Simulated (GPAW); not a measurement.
Parameter sweep on Ga2H2Sr (P-3m1, 5 atoms in the cell)

```
Sr(GaH)2
1.0
    4.39320     0.00000     0.00000
   -2.19660     3.80462     0.00000
    0.00000     0.00000     4.69900
Ga H Sr
2 2 1
Direct
  0.33333   0.66667   0.46560
  0.66667   0.33333   0.53440
  0.33333   0.66667   0.10670
  0.66667   0.33333   0.89330
  0.00000   0.00000   0.00000
```

Base run A: GPAW with LDA (Perdew-Wang 92), GPAW PAW datasets LDA (gpaw-data 1.0.1), self-consistent single point.

Its settings: mode = pw; ecut = 800 eV; xc = LDA; kpts = 6 6 5; mesh shift (steps) = 0 0 0; occupations.name = methfessel-paxton; occupations.width = 0.1 eV; occupations.order = 1; nbands = -13; symmetry.symmorphic = false; symmetry.tolerance = 0.0005; maxiter = 150.

The starting cell comes from a database of published, mostly measured structures (it also holds non-ambient and calculated ones), without a prior relaxation at this level.

Runs:
- B: xc: LDA → PBEsol; potentials: GPAW PAW datasets PBEsol (made by gpaw-setup) [PBEsol]
- C: xc: LDA → RPBE; potentials: GPAW PAW datasets RPBE (gpaw-data 1.0.1) [RPBE]
- D: xc: LDA → revPBE; potentials: GPAW PAW datasets revPBE (gpaw-data 1.0.1) [revPBE]
- E: xc: LDA → BLYP; potentials: GPAW PAW datasets BLYP (made by gpaw-setup) [BLYP]
- F: xc: LDA → MGGA_X_R2SCAN+MGGA_C_R2SCAN; potentials: GPAW PAW datasets PBE (gpaw-data 1.0.1) [r2SCAN]
- G: xc: LDA → PW91; potentials: GPAW PAW datasets PW91 (made by gpaw-setup) [PW91]
- H: xc: LDA → vdW-DF2 (libvdwxc); potentials: GPAW PAW datasets PBE (gpaw-data 1.0.1) [vdW-DF2]
- I: xc: LDA → vdW-DF-cx (libvdwxc); potentials: GPAW PAW datasets PBE (gpaw-data 1.0.1) [vdW-DF-cx]

```csv
run,pressure (GPa),largest force (eV/Å)
A,-2.79,0.336
B,-0.64,0.408
C,4.19,0.447
D,3.63,0.440
E,4.81,0.350
F,0.36,0.188
G,1.64,0.395
H,(withheld),0.475
I,(withheld),0.489
```

### Question
Fill in the missing entries.

### Answer

- H, pressure (GPa): 6.40
- I, pressure (GPa): 0.47
